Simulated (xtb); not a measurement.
xtb 6.7.1, GFN2-xTB: Ti(Cl)(NMe2)(Cp)2 (C[N](C)[Ti+2][Cl].c1cc[cH-]c1.c1cc[cH-]c1), 31 atoms. The geometry is a generated start, not checked to be a minimum at this level.

```json
{
  "method": "GFN2-xTB",
  "--acc": "1 (default)",
  "--etemp (K)": "300 (default)",
  "detailed input (--input)": "none: ANC optimiser, Lindh (1995) Hessian, microcycle=20, maxdispl=1.0, hlow=0.01 (default)",
  "basis_functions": "88",
  "valence_electrons": "80"
}
```

Charge 0 and multiplicity 1 are set for this test and not shown to be the ground state.

The structure is relaxed from this start with --opt LEVEL for the levels crude, sloppy, loose, lax, normal, tight, vtight, extreme, once each. Up to the end of the extreme run atoms move by at most 0.16 Å along an axis.

### Question
Which level is enough to come within 1 meV of the tightest end point?

### Answer
normal: 12 cycles against 22, ending 0.46 meV above.

| level | cycles | energy above the extreme run (meV) | gradient norm (eV/Å) |
|---|---|---|---|
| crude | 1 | 3.6 | 0.14 |
| sloppy | 1 | 3.6 | 0.14 |
| loose | 1 | 3.6 | 0.14 |
| lax | 2 | 3.1 | 0.059 |
| normal | 12 | 0.46 | 0.015 |
| tight | 17 | 0.080 | 0.0052 |
| vtight | 22 | under 0.01 | 0.0025 |
| extreme | 22 | — | 0.0025 |
